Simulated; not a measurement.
Start from BP in the zinc blende structure (space group F-43m, No. 216; a = 4.5483 Å). Axes: x, y, z lie along the cube axes.

All numbers come from DFT with PBE, PAW potentials and a 420 eV plane-wave cutoff, spin-orbit coupling left out, earlier PAW set.

A first run, uniaxial strain ε_zz = −0.58 %, gives secant values C11 ≈ 340 GPa and C12 ≈ 75 GPa from its stress. A second run applies biaxial strain +1.63 %, plane normal [001], relaxed out of plane.

Task: What does linear elasticity predict for −ε⊥/ε∥ in the second run, and what does the run give?

Result: Linear elasticity: 2 C12/C11 = 0.44. The run gives 0.43; any difference comes from nonlinear terms at these strains and numerical noise.

Whether these cells are dynamically stable was not tested.
